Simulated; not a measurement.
Start of a relaxation of (AlP)17/(BeTe)1 zinc blende (110) superlattice on BeTe:

```
CELL_PARAMETERS angstrom
      4.00514     0.00000     0.00000
      0.00000     5.66318     0.00000
      0.00000     0.00000    34.51251
ATOMIC_POSITIONS crystal
  Al 0.00000 0.00000 0.00000
  P  0.50000 0.25000 0.00000
  Al 0.50000 0.50000 0.05541
  P  0.00000 0.75000 0.05541
  Al 0.00000 0.00000 0.11082
  P  0.50000 0.25000 0.11082
  Al 0.50000 0.50000 0.16623
  P  0.00000 0.75000 0.16623
  Al 0.00000 0.00000 0.22164
  P  0.50000 0.25000 0.22164
  Al 0.50000 0.50000 0.27705
  P  0.00000 0.75000 0.27705
  Al 0.00000 0.00000 0.33246
  P  0.50000 0.25000 0.33246
  Al 0.50000 0.50000 0.38787
  P  0.00000 0.75000 0.38787
  Al 0.00000 0.00000 0.44328
  P  0.50000 0.25000 0.44328
  Al 0.50000 0.50000 0.49869
  P  0.00000 0.75000 0.49869
  Al 0.00000 0.00000 0.55410
  P  0.50000 0.25000 0.55410
  Al 0.50000 0.50000 0.60951
  P  0.00000 0.75000 0.60951
  Al 0.00000 0.00000 0.66492
  P  0.50000 0.25000 0.66492
  Al 0.50000 0.50000 0.72033
  P  0.00000 0.75000 0.72033
  Al 0.00000 0.00000 0.77574
  P  0.50000 0.25000 0.77574
  Al 0.50000 0.50000 0.83115
  P  0.00000 0.75000 0.83115
  Al 0.00000 0.00000 0.88657
  P  0.50000 0.25000 0.88657
  Be 0.50000 0.50000 0.94328
  Te 0.00000 0.75000 0.94328
```

Level of theory: PBE (plane waves to 420 eV, PAW). Spin–orbit coupling is left out. Its k-point mesh 6×4×1, Fermi–Dirac width 0.01 eV.

Held fixed: cell quantities a, b, angles; free forces relaxed under 0.02 eV/Å.

Question: What does it relax into, and how much energy is released?

Answer: The energy falls by 1.087 eV, and the end has space group Pmm2, which the start had and the run cannot lower.

```
CELL_PARAMETERS angstrom
      4.00514     0.00000     0.00000
      0.00000     5.66318     0.00000
      0.00000     0.00000    34.58394
ATOMIC_POSITIONS crystal
  Al 0.00000 0.01799 0.00328
  P  0.50000 0.25354 0.99767
  Al 0.50000 0.50357 0.05397
  P  0.00000 0.74776 0.05602
  Al 0.00000 0.00437 0.11111
  P  0.50000 0.24958 0.11001
  Al 0.50000 0.50398 0.16573
  P  0.00000 0.74859 0.16630
  Al 0.00000 0.00410 0.22162
  P  0.50000 0.24893 0.22131
  Al 0.50000 0.50406 0.27684
  P  0.00000 0.74876 0.27701
  Al 0.00000 0.00405 0.33242
  P  0.50000 0.24884 0.33233
  Al 0.50000 0.50404 0.38781
  P  0.00000 0.74878 0.38785
  Al 0.00000 0.00405 0.44328
  P  0.50000 0.24882 0.44328
  Al 0.50000 0.50404 0.49876
  P  0.00000 0.74878 0.49872
  Al 0.00000 0.00405 0.55415
  P  0.50000 0.24884 0.55424
  Al 0.50000 0.50406 0.60973
  P  0.00000 0.74876 0.60956
  Al 0.00000 0.00410 0.66495
  P  0.50000 0.24893 0.66525
  Al 0.50000 0.50398 0.72083
  P  0.00000 0.74859 0.72026
  Al 0.00000 0.00437 0.77546
  P  0.50000 0.24958 0.77655
  Al 0.50000 0.50357 0.83259
  P  0.00000 0.74776 0.83055
  Al 0.00000 0.01799 0.88329
  P  0.50000 0.25354 0.88890
  Be 0.50000 0.44955 0.94328
  Te 0.00000 0.71570 0.94328
```
